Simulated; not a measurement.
The starting structures come from a database of crystals and need not be the phases stable at ambient conditions.

By PBEsol, the system below comes out a metal.

Data:

```xyz
1
Lattice="4.0584 0.0000 0.0000 0.0000 4.0584 0.0000 2.0292 -2.0292 1.6608" Properties=species:S:1:pos:R:3 pbc="T T T"
Sn     0.0000     0.0000     0.0000
```

Space group of this cell: I4/mmm. The cell is taken as given; by PBEsol its mean pressure is -1.8 GPa.

Computed with PBEsol (plane waves, PAW).

The current runs along the normal of the first two printed vectors; no spin-orbit coupling. Scaled by the factor s: all lengths (ions clamped). The meshes follow the cell: 34×34×34 and 24×24 across at s = 0.98, 34×34×34 and 24×24 across at s = 1.00, 34×34×34 and 22×22 across at s = 1.02.

| s | mean pressure (GPa) | ballistic conductance per area (both spins) (× 10¹⁵ S/m²) |
|---|---|---|
| 0.98 | 1.5 | 1.34 |
| 1.00 | -1.8 | 1.24 |
| 1.02 | -4.2 | ? |

**Question.** Take the slope of the ballistic conductance per area (both spins) against ln s from the two given rows, extrapolate to s = 1.02, and say what the run there gives.

**Answer.** Slope = (1.34 − 1.24) / ln 0.98 = -4.95 × 10¹⁵ S/m². The line gives 1.24 + (-4.95) × ln 1.02 = 1.14 × 10¹⁵ S/m². The run gives 1.17 × 10¹⁵ S/m², slightly over the line. So small a difference can come from the finite meshes across, which also change between these rows, and is no sure sign of curvature. The fall with expansion is the result to keep.
